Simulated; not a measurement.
Consider TiS₂ in the CdI2 type structure (space group P-3m1, No. 164; layered, stacked along the Cartesian z axis).

```
TiS2
1.0
    3.29787     0.00000     0.00000
   -1.64893     2.85604     0.00000
    0.00000     0.00000     5.33994
Ti S
1 2
Cartesian
  0.00000   0.00000   0.00000
  0.00000   1.90403   1.43520
  1.64893   0.95201   3.90474
```

The other end (x = 1) is TiRu2 (space group P-3m1, No. 164; a hypothetical phase, not in the database extracts checked): 13.80 Å³/atom, gap zero; this end may not be an ambient phase.

All numbers come from PBEsol-D3(BJ) (plane waves to 420 eV, PAW, no SOC), earlier PAW set.

Before the change:

```
Property                            Value
-----------------------------  ----------
Shortest interatomic distance  4.506 bohr
```

Modification: Ru replaces 50.0 % of the S, ordered in a cell of 6 atoms (starting symmetry C2/m) and fully relaxed.

Starting cell:

```
CELL_PARAMETERS angstrom
     -3.19768     0.00000     0.00000
      0.00000    -5.53854     0.00000
      1.59884     2.76927     5.17771
ATOMIC_POSITIONS crystal
  Ti 0.00000 0.00000 0.00000
  Ti 0.50000 0.50000 0.00000
  S  0.13438 0.80105 0.26877
  Ru 0.63438 0.30105 0.26877
  Ru 0.86562 0.19895 0.73123
  S  0.36562 0.69895 0.73123
```

Q: How does this affect the shortest interatomic distance?

A: The shortest interatomic distance falls by 0.284 bohr to 4.222 bohr. It is now a Ti–Ru contact, where in TiS₂ it is the Ti–S bond.

Q: How does this affect the mixing energy?

A: The mixing energy is +0.18 eV/atom (to 0.01 eV only: unlike meshes or grids) (against an end that may be hypothetical).

Each cell is one ordered arrangement of few atoms, which overstates ordering effects compared with a random alloy. Stability against distortions was not tested. The final runs are not spin-polarised. The mixed cell rebuilt on relaxing: Ti no longer has six equal S neighbours, so the changes include a change of structure as well as of composition. TiRu2 also changed shape markedly on relaxing and may have left the parent's structure type. The program warned that a D3 coordination switch lies within reach, so dispersion energies are less smooth here. A zero or small gap of TiS2 can be the functional's error rather than a property of the material.

The program is a first-principles code.
